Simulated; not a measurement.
**Worked example: self-consistent single point of MnS (Fm-3m, 4 atoms in the cell) in the unnamed code**

Level of theory: PBE (plane waves, PAW; the unnamed code).

The input file:

Unnamed-code input:
```yaml
crystal:
  lattice:
    - [5.091588, 2.545794, 2.545794]
    - [2.545794, 5.091588, 2.545794]
    - [2.545794, 2.545794, 5.091588]
  atoms:
    - { symbol: Mn, position: [0.000000, 0.000000, 0.000000], spin: 5.0 }
    - { symbol: Mn, position: [0.500000, 0.500000, 0.500000], spin: -5.0 }
    - { symbol: S, position: [0.250000, 0.250000, 0.250000] }
    - { symbol: S, position: [0.750000, 0.750000, 0.750000] }
kpoints:
  mp_grid: { grid: [6, 6, 6] }
hamiltonian:
  xc: pbe
  pseudopotentials: { kind: paw }
magnetization:
  spin_polarized: true
scf:
  occupations: { method: fermi_dirac, width: 0.02 }
output:
  forces: true
  eigenvalues: true
  stress: true
```

Log, with long lists cut:

```
WARN basis.ecutwfc = 420 eV, the default
WARN dft: RAYON_NUM_THREADS=1 ignored (pool sized by the plan → 1); use --threads N
basis.fft_grid_basis auto: the FFT boxes are laid along the combinations [[1, 0, -1], [0, 1, -1], [0, 0, 1]] of the cell's own vectors, 3.600, 3.600 and 6.236 …
Pseudopotentials: kind: paw
Pseudopotential: Mn, paw, valence charge 15
Pseudopotential: S, paw, valence charge 6
Crystal: 4 atoms, lattice volume = 65.998 Å³
Basis set: ecut = 420 eV, 1273 PW (Γ), FFT grids on a1−a3, a2−a3, a3, exchange–correlation on 50×50×90 points (8 copies of the dense FFT grid, shifted against one another)
Bands: 32, of which v1, the nominal top of the filled ones, is band 21 counted from 1 (20 counted from 0)
Symmetry: 12 space group operations
Space group: R-3m (ITA 166), of the structure as read, at distance tolerance 4.0e-5 Å
Magnetic group: BNS 166.102 (UNI 1332), of the structure as read, at distance tolerance 4.0e-5 Å
k-points: 32 of 216
Initial density: superposition of atomic densities (chi_scale 0.1, normalization cell, long waves kept (reshape's long-wave potential 0.00 eV rms))
Starting moments: Σ|m| = 10 μB on 2 of 4 sites
Starting magnetic order: antiferromagnet; a translation exchanges its spin sublattices: spin-degenerate at every k-point
Initial wavefunctions: pseudopotential atomic-orbital guess
Eigensolver: davidson
Functional: x = pbe(κ = 0.804, μ = 0.2195149727645171), c = pbe(β = 0.06672455060314922)
the translation (0.5, 0.5, 0.5) carries every atom to within crystal.symmetry.tolerance of an atom of its element with the starting moment reversed, but both …
SCF iter   1: F=—  HF=-9603.499053 eV  |F-HF|=—  |Δ(HF+E_count)|=         —  Δρ=4.58e-2 (↑4.58e-2 ↓4.58e-2)  dr2=3.95e0  dr2_m=1.50e-1  M=0.000 μB ∫|m|=8.813 μB  β_m=0.30  ethr=3.10e-3  ⟨swp⟩=4.2  Hψ=7718  notcnv=0
Mixer restart at iter 1: flushing history
all-band conjugate gradients solve this SCF's bands
preconditioner: auto → Resta (q_TF=auto, 2.530 Å⁻¹)
spin=Collinear: Resta preconditioning applied to the charge; magnetization (m = ρ↑ − ρ↓) channel mixes plain (no charge-response kernel on spin).
SCF iter   2: F=—  HF=-9603.614464 eV  |F-HF|=—  |Δ(HF+E_count)|=   1.15e-1  Δρ=2.47e-2 (↑2.47e-2 ↓2.47e-2)  dr2=9.03e-1  dr2_m=1.46e-1  M=-0.000 μB ∫|m|=8.803 μB  β_m=0.42  ethr=3.10e-3  ⟨swp⟩=3.4  Hψ=4185  notcnv=0  defer=290
SCF iter   3: F=—  HF=-9603.899335 eV  |F-HF|=—  |Δ(HF+E_count)|=   2.85e-1  Δρ=1.26e-2 (↑1.26e-2 ↓1.26e-2)  dr2=1.15e-1  dr2_m=7.07e-2  M=-0.000 μB ∫|m|=8.744 μB  β_m=0.70  ethr=2.15e-3  ⟨swp⟩=2.2  Hψ=2973  notcnv=0  defer=290
SCF iter   4: F=—  HF=-9603.934827 eV  |F-HF|=—  |Δ(HF+E_count)|=   3.55e-2  Δρ=3.11e-3 (↑3.10e-3 ↓3.11e-3)  dr2=1.55e-2  dr2_m=3.84e-4  M=-0.000 μB ∫|m|=8.708 μB  β_m=0.83  ethr=2.74e-4  ⟨swp⟩=2.5  Hψ=3637  notcnv=0  defer=302
SCF iter   5: F=—  HF=-9603.940213 eV  |F-HF|=—  |Δ(HF+E_count)|=   5.39e-3  Δρ=5.76e-4 (↑5.76e-4 ↓5.63e-4)  dr2=6.68e-4  dr2_m=8.82e-6  M=0.000 μB ∫|m|=8.719 μB  β_m=0.92  ethr=3.70e-5  ⟨swp⟩=2.6  Hψ=3339  notcnv=0  defer=302
SCF iter   6: F=—  HF=-9603.940534 eV  |F-HF|=—  |Δ(HF+E_count)|=   3.21e-4  Δρ=2.03e-4 (↑2.03e-4 ↓1.64e-4)  dr2=8.27e-5  dr2_m=7.26e-7  M=-0.000 μB ∫|m|=8.720 μB  β_m=0.96  ethr=1.59e-6  ⟨swp⟩=2.0  Hψ=3132  notcnv=0  defer=302
SCF iter   7: F=—  HF=-9603.940555 eV  |F-HF|=—  |Δ(HF+E_count)|=   2.17e-5  Δρ=1.27e-4 (↑1.26e-4 ↓1.27e-4)  dr2=2.84e-5  dr2_m=1.51e-6  M=-0.000 μB ∫|m|=8.720 μB  β_m=0.73  ethr=1.97e-7  ⟨swp⟩=2.0  Hψ=3338  notcnv=0  defer=302
SCF iter   8: F=—  HF=-9603.940550 eV  |F-HF|=—  |Δ(HF+E_count)|=   5.93e-6  Δρ=2.76e-5 (↑2.65e-5 ↓2.76e-5)  dr2=1.30e-6  dr2_m=6.04e-8  M=-0.000 μB ∫|m|=8.720 μB  β_m=0.82  ethr=6.76e-8  ⟨swp⟩=2.3  Hψ=3042  notcnv=0  defer=302
SCF iter   9: F=—  HF=-9603.940551 eV  |F-HF|=—  |Δ(HF+E_count)|=   1.55e-6  Δρ=3.72e-6 (↑3.72e-6 ↓3.64e-6)  dr2=2.00e-8  dr2_m=9.69e-10  M=0.000 μB ∫|m|=8.720 μB  β_m=0.91  ethr=3.09e-9  ⟨swp⟩=2.0  Hψ=2909  notcnv=0  defer=302
SCF iter  10: F=-9603.940551 eV  HF=-9603.940551 eV  |F-HF|=1.75e-9  |Δ(HF+E_count)|=   4.63e-8  Δρ=1.33e-6 (↑1.33e-6 ↓1.13e-6)  dr2=3.71e-9  dr2_m=4.01e-11  M=-0.000 μB ∫|m|=8.720 μB  ethr=4.77e-11  ⟨swp⟩=7.5  Hψ=9709  notcnv=0
SCF 1 converged in 10 iterations: F = -9603.940551 eV  dr2 = 3.71e-9
SCF converged after 10 iterations
Magnetization: -0.0000 μB (21.0000 up, 21.0000 down)
Absolute magnetization: 8.7238 μB (∫|ρ↑−ρ↓|, with the PAW one-centre terms)
Spin contamination: 4.5744 ħ² per cell (⟨S²⟩ above its minimum at these occupations)
Per-site moments (μB) at R_I (Å): [(4.046429468632547, 1.0501400250000001), (-4.046430284560632, 1.0501400250000001), (1.0420191797994275e-6, 1.0501400250000001), (1.0420191798078724e-6, 1.0501400250000001)]
Free energy (F): -9603.940551 eV
Harris-Foulkes:  -9603.940551 eV  (|F-HF|=1.75e-9)
Internal energy: -9603.940551 eV  (E = F + TS)
E sigma→0 (E₀):  -9603.940551 eV
Fermi energy:    11.352539 eV
--- Per-component energies (eV) ---
  E_band       = -552.281172
  E_kinetic    = 817.084447
  E_local      = -4780.262667  (includes V_loc(G=0)·N_el)
  E_nonlocal   = 561.465942
  E_hartree    = 1969.647471
  E_xc         = -417.841829
  E_vxc        = -460.876256  (∫ρ·V_xc dr)
  E_paw        = -3815.019296  (= ΣΔE_a)
  E_vpaw       = -628.991374  (= ΣTr[D̂ρ^β])
  E_aug_tail   = -0.000017  (compensation charges beyond the density's cutoff)
  E_ewald      = -3939.014602
  E_smearing   = -0.000000  (= −TS)
  E_closure    = -0.000000  (closes the sum)
  Σ components = -9603.940551   (vs F -9603.940551, Δ=0.00e0)
--- Forces (eV/Å), atoms counted from 1 ---
  atom   1  Mn     0.00000000     0.00000000    -0.00000000
  atom   2  Mn     0.00000000    -0.00000000    -0.00000000
  atom   3  S     -0.00000200    -0.00000200    -0.00000200
  atom   4  S      0.00000200     0.00000200     0.00000200
  max |Σ_I F_I| component: 0.00e0 eV/Å
--- Stress (GPa, compression-positive) ---
        1.951793      -0.290291      -0.290291
       -0.290291       1.951793      -0.290291
       -0.290291      -0.290291       1.951793
  P = ⅓ Tr σ = 1.9518 GPa (19.518 kbar)
  The stress holds the Pulay correction. Without it, at fixed plane waves, as pw.x and ABINIT print it: P = 1.9099 GPa
--- Band table (eV; the first three rows and the last of 64) ---
  k-point 0 ↑: bands = ["-70.3521", "-65.8335", "-39.1110", "-39.1104", "-39.1104", "-34.6879", "-34.6879", "-34.6635", "-3.5264", "-2.0212", "4.1945", "6.7692", "6.7692", "8.3108", "8.3108", "8.5004", "9.5424", "9.5424", "9.5496", "9.6969", [...]
  k-point 1 ↑: bands = ["-70.3519", "-65.8334", "-39.1126", "-39.1110", "-39.1107", "-34.6909", "-34.6887", "-34.6631", "-3.2525", "-1.9545", "4.5769", "6.4920", "6.8229", "7.4382", "8.0424", "8.2853", "8.4590", "9.1266", "9.2492", "9.9860", [...]
  k-point 2 ↑: bands = ["-70.3517", "-65.8331", "-39.1169", "-39.1121", "-39.1102", "-34.6968", "-34.6902", "-34.6622", "-2.5782", "-1.8322", "5.3515", "5.7257", "5.9005", "6.8608", "7.2920", "7.7437", "8.3639", "8.8843", "9.1098", "10.2371", [...]
  k-point 31 ↓: bands = ["-70.3520", "-65.8336", "-39.1110", "-39.1104", "-39.1104", "-34.6880", "-34.6880", "-34.6635", "-2.9155", "-2.8625", "6.0328", "6.5864", "7.0128", "7.0128", "8.3193", "8.3193", "8.3381", "8.3381", "8.8647", "11.0652", [...]
```

The run converged in 10 iterations.

The starting cell has typed, rounded lattice constants, without a prior relaxation at this level. Its lattice was rescaled by a random factor within 2.5 % of one. The magnetic order is the one reached from the typed start; others were not searched systematically. The unnamed code's pressure includes its estimate of the finite-basis (Pulay) stress.
